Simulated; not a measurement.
```yaml
crystal:
  lattice:
    - [0.00356, 5.87436, 5.86794]
    - [5.87150, 0.00000, 5.87150]
    - [5.86794, 5.87436, 0.00356]
  atoms:
    - { symbol: Ga, position: [0.99590, 0.99507, 0.99590] }
    - { symbol: Ga, position: [0.00967, 0.99033, 0.50967] }
    - { symbol: Ga, position: [0.99590, 0.51312, 0.99590] }
    - { symbol: Ga, position: [0.99904, 0.50096, 0.49904] }
    - { symbol: Ga, position: [0.50967, 0.99033, 0.00967] }
    - { symbol: Ga, position: [0.49590, 0.99507, 0.49590] }
    - { symbol: Ga, position: [0.49904, 0.50096, 0.99904] }
    - { symbol: Ga, position: [0.49590, 0.51312, 0.49590] }
    - { symbol: Sb, position: [0.12497, 0.12503, 0.12497] }
    - { symbol: As, position: [0.12509, 0.12504, 0.62509] }
    - { symbol: As, position: [0.12433, 0.62567, 0.12433] }
    - { symbol: As, position: [0.12509, 0.62478, 0.62509] }
    - { symbol: As, position: [0.62509, 0.12504, 0.12509] }
    - { symbol: Sb, position: [0.62497, 0.12503, 0.62497] }
    - { symbol: As, position: [0.62509, 0.62478, 0.12509] }
    - { symbol: As, position: [0.62433, 0.62567, 0.62433] }
```

The mixing enthalpy is taken against the end members in the zinc blende type, relaxed in the same cell and mesh.

Method: PBE (plane waves to 420 eV, PAW). Spin–orbit coupling is left out; with elements this heavy it can move edges by tenths of an eV. Its k-point mesh 4×4×4, Fermi–Dirac width 0.01 eV.

**Question.** Give the composition and order of this alloy cell, and its volume, bond lengths, mixing enthalpy and gap.

**Answer.** A 16-atom cell of Ga(As,Sb) started in the zinc blende structure, site fractions As 0.750, Sb 0.250, short-range order -0.11 in the first shell of the mixed sites (0 is random, a negative value favours unlike neighbours), space group Amm2 at the end, an ordered arrangement that its symmetry holds.
```
Property                                                                                               Result
----------------------------------------------------------  -------------------------------------------------
volume per atom                                                                                      25.28 Å³
As–Ga bonds                                                      2.517 Å on average, from 2.480 to 2.549 (24)
Ga–Sb bonds                                                       2.620 Å on average, from 2.608 to 2.632 (8)
mixing enthalpy per site of the mixed sublattice                                                       53 meV
departure of the mean lattice parameter from Vegard's line  under 0.15 %, inside the noise of the relaxations
PBE gap over the mesh and listed points off it                                                        0.13 eV
```
